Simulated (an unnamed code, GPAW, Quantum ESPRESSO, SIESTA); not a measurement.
## Code comparison for Pt₃Ti (P1, 4 atoms in the cell)

Self-consistent single point.

```xyz
4
Lattice="3.9200 0.0000 0.0000 0.0000 3.9200 0.0000 0.0000 0.0000 3.9200" Properties=species:S:1:pos:R:3 pbc="T T T"
Ti    -0.0247     0.0539     0.0502
Pt     0.0401     1.9149     1.9288
Pt     1.9144     0.0402     1.9319
Pt     1.9903     1.9110     0.0092
```

Shared settings, as the unnamed code writes them: kpoints.mp_grid.grid = 6 6 6; scf.occupations.method = gaussian; scf.occupations.width = 0.0073 Ry. Potentials and cutoffs stand in the table.

```tsv
code	model	pressure (GPa)	largest force (eV/Å)	cutoff
SIESTA	GGA PBE, numerical atomic orbitals DZP, PseudoDojo PBE standard norm-conserving potentials (rewritten from UPF to PSML)	7.21	1.774	grid 350 Ry
Quantum ESPRESSO	PBE, PSlibrary ultrasoft (PBE) pseudopotentials	8.79	1.560	60 Ry
GPAW	PBE, GPAW PAW datasets PBE (gpaw-data 1.0.1)	7.11	1.459	850 eV
unnamed code	PBE, PAW files	6.93	1.479	default
```

Size of the force on each atom (eV/Å): Sizes of forces hide their directions.

| code | Ti1 | Pt2 | Pt3 | Pt4 |
|---|---|---|---|---|
| SIESTA | 0.715 | 1.469 | 1.774 | 1.215 |
| Quantum ESPRESSO | 0.571 | 1.278 | 1.560 | 1.035 |
| GPAW | 0.560 | 1.205 | 1.459 | 0.972 |
| unnamed code | 0.540 | 1.214 | 1.479 | 0.978 |

On the unnamed code's run: spin-orbit coupling is off. Spin polarisation is off.

The spread over the programs that give each value: pressure within 1.86 GPa; largest force within 0.315 eV/Å.

SIESTA uses small atom-centred bases, whose incompleteness enters pressures, forces and empty levels differently from a plane-wave cutoff. The unnamed code's pressure is given at a fixed set of plane waves, as the other plane-wave codes print theirs; with its correction for the finite basis it is 7.01 GPa. In the pressure, Quantum ESPRESSO (by 1.68) lies more than 1 GPa from the median of the plane-wave programs. In the force vectors, SIESTA (by 0.297) lies more than 0.08 eV/Å from the median of the plane-wave programs.

On the base mesh (5 5 5) the same programs gave: the unnamed code pressure 6.95 GPa; Quantum ESPRESSO pressure 8.80 GPa; GPAW pressure 7.11 GPa; SIESTA pressure 7.19 GPa.

The starting cell has typed, rounded lattice constants, without a prior relaxation at this level. Its atoms were displaced at random from the sites of space group no. 221.

Left out of this page: CP2K (on another mesh).

Keys are those of the unnamed code.
